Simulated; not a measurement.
Spinel HgCr2O4, treated with revPBE (PAW).

The input as run:

Input:
```yaml
crystal:
  lattice:
    - [0.0, 4.4159992562, 4.4159992562]
    - [4.4159992562, 0.0, 4.4159992562]
    - [4.4159992562, 4.4159992562, 0.0]
  atoms:
    - { symbol: Cr, position: [0.625, 0.125, 0.625], spin: 3.0 }
    - { symbol: Cr, position: [0.125, 0.625, 0.625], spin: 3.0 }
    - { symbol: Cr, position: [0.625, 0.625, 0.125], spin: 3.0 }
    - { symbol: Cr, position: [0.625, 0.625, 0.625], spin: 3.0 }
    - { symbol: Hg, position: [0.0, 0.0, 0.0], spin: 0.0 }
    - { symbol: Hg, position: [0.25, 0.25, 0.25], spin: 0.0 }
    - { symbol: O, position: [0.3966176551, 0.8101470346, 0.3966176551], spin: 0.0 }
    - { symbol: O, position: [0.4398529654, 0.8533823449, 0.8533823449], spin: 0.0 }
    - { symbol: O, position: [0.3966176551, 0.3966176551, 0.8101470346], spin: 0.0 }
    - { symbol: O, position: [0.8533823449, 0.4398529654, 0.8533823449], spin: 0.0 }
    - { symbol: O, position: [0.3966176551, 0.3966176551, 0.3966176551], spin: 0.0 }
    - { symbol: O, position: [0.8533823449, 0.8533823449, 0.8533823449], spin: 0.0 }
    - { symbol: O, position: [0.8101470346, 0.3966176551, 0.3966176551], spin: 0.0 }
    - { symbol: O, position: [0.8533823449, 0.8533823449, 0.4398529654], spin: 0.0 }
basis:
  ecutwfc: 520
  ecutrho_ratio: 4
  xc_grid: 2
kpoints:
  mp_grid: { grid: [8, 8, 8] }
  band_path:
    path:
      - [0.0, 0.0, 0.0]
      - [0.083333, 0.0, 0.083333]
      - [0.166667, 0.0, 0.166667]
      - [0.25, 0.0, 0.25]
      - [0.333333, 0.0, 0.333333]
      - [0.416667, 0.0, 0.416667]
      - [0.5, 0.0, 0.5]
      - [0.625, 0.25, 0.625]
      - [0.375, 0.375, 0.75]
      - [0.321429, 0.321429, 0.642857]
      - [0.267857, 0.267857, 0.535714]
      - [0.214286, 0.214286, 0.428571]
      - [0.160714, 0.160714, 0.321429]
      - [0.107143, 0.107143, 0.214286]
      - [0.053571, 0.053571, 0.107143]
      - [0.1, 0.1, 0.1]
      - [0.2, 0.2, 0.2]
      - [0.3, 0.3, 0.3]
      - [0.4, 0.4, 0.4]
      - [0.5, 0.5, 0.5]
      - [0.5, 0.4375, 0.5625]
      - [0.5, 0.375, 0.625]
      - [0.5, 0.3125, 0.6875]
      - [0.5, 0.25, 0.75]
      - [0.5, 0.125, 0.625]
    npoints: 1
hamiltonian:
  xc: revpbe
  dispersion: none
  pseudopotentials: { kind: paw }
scf:
  occupations: { method: fermi_dirac, width: 0.01 }
  convergence: { dr2_threshold: 0.0000000014 }
output:
  forces: true
  stress: true
  eigenvalues: true
  write_bands: true
magnetization:
  spin_polarized: true
```

Excerpt of the program's output:

```
Crystal: 14 atoms, lattice volume = 172.233 Å³
Basis set: ecut = 520 eV, 4645 PW (Γ), exchange–correlation on 96×96×96 points (8 copies of the dense FFT grid, shifted against one another)
Bands: 94, of which v1, the nominal top of the filled ones, is band 72 counted from 1 (71 counted from 0)
Symmetry: 48 space group operations
Space group: Fd-3m (ITA 227), of the structure as read, at distance tolerance 5.6e-5 Å
k-points: 29 of 512
Initial density: superposition of atomic densities (chi_scale 0.1, normalization cell, long waves kept (reshape's long-wave potential 0.10 eV rms))
Functional: x = revpbe(κ = 1.245, μ = 0.2195149727645171), c = pbe(β = 0.06672455060314922)
spin=Collinear: Resta preconditioning applied to the charge; magnetization (m = ρ↑ − ρ↓) channel mixes plain (no charge-response kernel on spin).
SCF 1 converged in 13 iterations: F = -45722.126043 eV  dr2 = 1.02e-10
SCF converged after 13 iterations
Magnetization: 11.9961 μB (77.9980 up, 66.0020 down)
Free energy (F): -45722.126043 eV
Internal energy: -45722.125922 eV  (E = F + TS)
E sigma→0 (E₀):  -45722.125983 eV
Fermi energy:    11.291603 eV
--- Forces (eV/Å), atoms counted from 1 ---
  atom   1  Cr     0.00000000     0.00000000     0.00000000
  atom   2  Cr     0.00000000    -0.00000000    -0.00000000
  atom   3  Cr     0.00000000    -0.00000000     0.00000000
  atom   4  Cr     0.00000000     0.00000000    -0.00000000
  atom   5  Hg     0.00000000    -0.00000000     0.00000000
  atom   6  Hg    -0.00000000    -0.00000000    -0.00000000
  atom   7  O     -0.00011399     0.00011399    -0.00011399
  atom   8  O     -0.00011399     0.00011399     0.00011399
  atom   9  O     -0.00011399    -0.00011399     0.00011399
  atom  10  O      0.00011399    -0.00011399     0.00011399
  atom  11  O      0.00011399     0.00011399     0.00011399
  atom  12  O     -0.00011399    -0.00011399    -0.00011399
  atom  13  O      0.00011399    -0.00011399    -0.00011399
  atom  14  O      0.00011399     0.00011399    -0.00011399
--- Stress (GPa, compression-positive) ---
        0.000367       0.000000      -0.000000
       -0.000000       0.000367       0.000000
       -0.000000      -0.000000       0.000367
  P = ⅓ Tr σ = 0.0004 GPa (0.004 kbar)
```

The PAW data were made under PBE.

The run is spin-polarised with parallel starting moments, which need not be the measured order.

Note: the magnetic order was assumed, not searched for or taken from measurement. Note: the volume lies 7 % above that of the published cell. Note: functionals without U or exact exchange can leave correlated insulators metallic, so the missing gap need not be real.

The program is a code for electronic structure.
